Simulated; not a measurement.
**Worked energetics: Si(100)-2x1:H with one OH**

Periodic model of Si(100)-2x1:H with one OH, 5 layers (cell 7.7 x 15.3 Å; k mesh 2x1x1). Level of theory: PBE-D3(BJ) (plane waves to 420 eV, PAW). The slab states were run without spin polarisation. Saddle heights at 0 K without zero-point terms (NEB or saddle search) between ends relaxed from single starting guesses; cell and mesh not converged. The saddle order is not shown.

Consider this step: H2O attacks the fragment of TMA (once exchanged) and alkane forms, starting from the surface left by an earlier step (TMA exchanges a ligand with a surface O-H group and alkane forms), after CH4 has left.

Total energies of the cell in eV (only differences have meaning):

| state | energy (eV) |
|---|---|
| start | -28108.274 |
| top of the barrier | -28107.789 |
| end | -28109.082 |

### Question
Work out the barrier, the reaction energy, the back barrier, the rate at 473 K and the temperature at which it reaches one per second, for an assumed prefactor of 1e13 per second.

### Answer
Barrier = -28107.789 - (-28108.274) = 0.48 eV. Reaction energy = -28109.082 - (-28108.274) = -0.81 eV. Back barrier = -28107.789 - (-28109.082) = 1.29 eV.
With an assumed prefactor of 1e13 per second, the rate at 473 K (kT = 0.0408 eV) is 1e13 x exp(-0.48 / 0.0408) = about 10^7.9 per second, and it reaches one per second at T = 0.48 / (8.617e-5 x ln 1e13) = about 190 K. This rate is for a molecule that stays adsorbed, which desorption can pre-empt. A hydrogen atom moves in this step, so zero-point energy and tunnelling, left out here, usually make it faster, above all at low temperature.

Here TMA is trimethylaluminium monomer, Al(CH3)3.
